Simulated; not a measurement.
Start of a relaxation of (LiBr)2/(NaCl)12 rock salt (110) superlattice on NaCl:

```
CELL_PARAMETERS angstrom
      4.02854     0.00000     0.00000
      0.00000     5.69721     0.00000
      0.00000     0.00000    27.97150
ATOMIC_POSITIONS crystal
  Li 0.00000 0.00000 0.00000
  Br 0.00000 0.50000 0.00000
  Li 0.50000 0.50000 0.06793
  Br 0.50000 0.00000 0.06793
  Na 0.00000 0.00000 0.13790
  Cl 0.00000 0.50000 0.13790
  Na 0.50000 0.50000 0.20991
  Cl 0.50000 0.00000 0.20991
  Na 0.00000 0.00000 0.28193
  Cl 0.00000 0.50000 0.28193
  Na 0.50000 0.50000 0.35394
  Cl 0.50000 0.00000 0.35394
  Na 0.00000 0.00000 0.42595
  Cl 0.00000 0.50000 0.42595
  Na 0.50000 0.50000 0.49796
  Cl 0.50000 0.00000 0.49796
  Na 0.00000 0.00000 0.56997
  Cl 0.00000 0.50000 0.56997
  Na 0.50000 0.50000 0.64198
  Cl 0.50000 0.00000 0.64198
  Na 0.00000 0.00000 0.71399
  Cl 0.00000 0.50000 0.71399
  Na 0.50000 0.50000 0.78601
  Cl 0.50000 0.00000 0.78601
  Na 0.00000 0.00000 0.85802
  Cl 0.00000 0.50000 0.85802
  Na 0.50000 0.50000 0.93003
  Cl 0.50000 0.00000 0.93003
```

The numbers are results of PBE (plane waves to 420 eV, PAW), not measurements. No spin–orbit coupling. Its k-point mesh 6×4×1, Fermi–Dirac width 0.01 eV.

Held fixed: cell quantities a, b, angles; free forces relaxed under 0.02 eV/Å.

**Question.** What does it relax into, and how much energy is released?

**Answer.** The energy falls by 0.088 eV, and the end has space group Pmmn, which the start had and the run cannot lower.

```
CELL_PARAMETERS angstrom
      4.02854     0.00000     0.00000
      0.00000     5.69721     0.00000
      0.00000     0.00000    28.00485
ATOMIC_POSITIONS crystal
  Li 0.00000 0.00000 0.99700
  Br 0.00000 0.50000 0.00327
  Li 0.50000 0.50000 0.07093
  Br 0.50000 0.00000 0.06466
  Na 0.00000 0.00000 0.14040
  Cl 0.00000 0.50000 0.13662
  Na 0.50000 0.50000 0.20964
  Cl 0.50000 0.00000 0.21137
  Na 0.00000 0.00000 0.28287
  Cl 0.00000 0.50000 0.28195
  Na 0.50000 0.50000 0.35399
  Cl 0.50000 0.00000 0.35451
  Na 0.00000 0.00000 0.42630
  Cl 0.00000 0.50000 0.42600
  Na 0.50000 0.50000 0.49791
  Cl 0.50000 0.00000 0.49813
  Na 0.00000 0.00000 0.57002
  Cl 0.00000 0.50000 0.56981
  Na 0.50000 0.50000 0.64163
  Cl 0.50000 0.00000 0.64193
  Na 0.00000 0.00000 0.71394
  Cl 0.00000 0.50000 0.71342
  Na 0.50000 0.50000 0.78506
  Cl 0.50000 0.00000 0.78598
  Na 0.00000 0.00000 0.85829
  Cl 0.00000 0.50000 0.85656
  Na 0.50000 0.50000 0.92753
  Cl 0.50000 0.00000 0.93131
```
